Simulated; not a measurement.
Functionals compared on OH on the 1x1 (110) surface of bcc Fe, ferromagnetic, one in a 2x2 cell, started at the site 'hollow Fe-Fe-Fe', in the program (plane waves, PAW). The structure was relaxed with PBE; the other rows are single points on it, each with its references at the same level. Cutoff 420 eV.

Slab: 22 atoms, 8.0 Å thick at the start under the adsorbate (thin: gaps and levels are the slab's own); k 6x6x1, smearing 0.1 eV, dipole-corrected; 8 atoms held, the rest relaxed; no symmetry held; spin-polarised, no spin-orbit, no U, no dispersion correction. At the end it is bonded to 3 Fe. In PBE it is, or lies within 0.03 eV of, the lowest of the starts that converged. These notes are the PBE run's. Adsorption energies are against H2O(g) − ½ H2(g). A negative adsorption energy means that the adsorbate is more stable on the surface than in its reference.

```csv
functional,adsorption energy (eV),work function of the top face (eV),change of the work function (eV),magnetic moment of the cell (μB),rough cost of the single point
PBE,-0.78,2.99,-1.81,47.51,–
RPBE,[?],[?],[?],48.22,roughly 23 core-minutes
```

### Question
Fill in the missing entries.

### Answer

- RPBE, adsorption energy (eV): -0.54
- RPBE, work function of the top face (eV): 2.89
- RPBE, change of the work function (eV): -1.75

The program is a first-principles code.
